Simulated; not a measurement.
H on the 1x1 (111) surface of fcc Pd, one in a 1x1 cell, energies for each (6.7 Å²). Energies are against ½ H2(g), without zero-point or thermal terms; each row is named by its start.

Computed with PBE (plane waves to 420 eV, PAW).

Model: slab of 4 Pd layers, 6.8 Å thick at the start under the adsorbate (thin: gaps and levels are the slab's own), 12x12x1 mesh, Fermi-Dirac 0.1 eV, dipole correction, 2 atoms held, the rest relaxed; each run with such symmetry as its start has; no spin, no spin-orbit, no U, no dispersion correction.

A negative adsorption energy means that the adsorbate is more stable on the surface than in its reference. Starts that drift may end in the same place. Heights count from the host atoms within 0.3 Å of the top one.

```json
[
 {"starting site": "top Pd", "E_ads (eV)": "0.00", "height (Å)": "1.54", "nearest host atom (Å)": "Pd 1.54", "bonded to": "Pd", "Δ work function (eV)": "0.05", "lateral drift (Å)": "0.0"},
 {"starting site": "hollow Pd-Pd-Pd over Pd at depth 2.3 Å", "E_ads (eV)": "-0.49", "height (Å)": "0.81", "nearest host atom (Å)": "Pd 1.80", "bonded to": "3 Pd", "Δ work function (eV)": "0.10", "lateral drift (Å)": "0.0"},
 {"starting site": "hollow Pd-Pd-Pd over Pd at depth 4.5 Å", "E_ads (eV)": "-0.55", "height (Å)": "0.81", "nearest host atom (Å)": "Pd 1.80", "bonded to": "3 Pd", "Δ work function (eV)": "0.09", "lateral drift (Å)": "0.0"},
 {"starting site": "bridge Pd-Pd (span 2.8 Å)", "E_ads (eV)": "-0.55", "height (Å)": "0.81", "nearest host atom (Å)": "Pd 1.80", "bonded to": "3 Pd", "Δ work function (eV)": "0.09", "lateral drift (Å)": "0.8"}
]
```
